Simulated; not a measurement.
**Question.** Name crystals whose logarithmic mean phonon energy lies between 20 and 32 meV and whose electron-phonon coupling λ lies between 0.075 and 0.117, by the program with PBEsol, DFPT electron-phonon coupling, linearised Boltzmann equation.

**Answer.** Many crystals can fit; among those computed here:
- TaN (P-62m): 29 meV, 0.115
- TiOs (Pm-3m): 25 meV, 0.094

Metals; harmonic phonons. Halving the electron mesh moves these values by up to 3 %; q meshes are mostly untested. Spin-orbit coupling is left out.

Formula and space group known from diffraction (Crystallography Open Database), not checked to be the room-temperature form: TiOs (Pm-3m). The missing spin-orbit coupling matters most for TaN (P-62m), TiOs (Pm-3m).
